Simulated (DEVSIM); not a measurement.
Device: Schottky contact on n-type GaP, at 350 K.

```csv
layer (left to right),material,thickness (μm),Nd (cm⁻³),τn (s),τp (s)
1,GaP,1.20,2.3e17,1.5e-6,1.5e-6
2,GaP,16.0,1.4e18,1.5e-6,1.5e-6
```

Left contact: Schottky, work function 4.79 eV, emission velocity 2.4e6 cm/s. Right contact: ohmic. Voltage is applied to the left contact. Recombination: SRH at mid-gap, Auger. Mobility is μmin + (μ − μmin)/(1 + (N/Nref)^α).

This is a model device: material constants are rounded textbook-type values typed into the input, and sizes, dopings and lifetimes were drawn at random. Values at 300 K; Nc and Nv go as T^1.5, mobilities as T to minus their exponent, the gap by Varshni's rule with the affinity fixed.

```
parameter             GaP
----------------  -------
gap (eV)             2.26
affinity (eV)         3.8
permittivity         11.1
Nc (cm⁻³)          1.8e19
Nv (cm⁻³)          1.9e19
μn (cm²/Vs)           250
μp (cm²/Vs)           150
μn,min                 10
μp,min                 10
Nref,n             4.4e18
Nref,p               1e18
αn                    0.8
αp                   0.85
T exponent of μn      1.6
T exponent of μp     1.98
Cn (cm⁶/s)          1e-30
Cp (cm⁶/s)          1e-30
Varshni α (eV/K)  0.00058
Varshni β (K)         372
```

Model (solved in DEVSIM): 1D drift-diffusion, Boltzmann statistics, complete ionisation; no tunnelling, impact ionisation, image-force lowering or self-heating. Metal contacts follow the ideal Schottky-Mott rule: no Fermi-level pinning, no interface dipoles.

Base results: dark forward voltage at 1 A/cm² (V) 0.511; dark forward voltage at 100 A/cm² (V) 0.658; potential step across the device at zero bias (V) 0.906.

Task: What follows from this one change: doping Nd of layer 1 2.3e+17 → 6.9e+18 cm^-3?

Result: dark forward voltage at 1 A/cm² little changed (0.509 V); dark forward voltage at 100 A/cm² 0.658 → 0.654 V; potential step across the device at zero bias little changed (0.906 V).

Task: What follows from this one change: metal work function 4.79 → 4.74 eV?

Result: dark forward voltage at 1 A/cm² 0.511 → 0.461 V; dark forward voltage at 100 A/cm² 0.658 → 0.608 V; potential step across the device at zero bias 0.906 → 0.856 V.

Task: What follows from this one change: temperature 350 → 400 K?

Result: dark forward voltage at 1 A/cm² 0.511 → 0.436 V; dark forward voltage at 100 A/cm² 0.658 → 0.605 V; potential step across the device at zero bias 0.906 → 0.887 V.
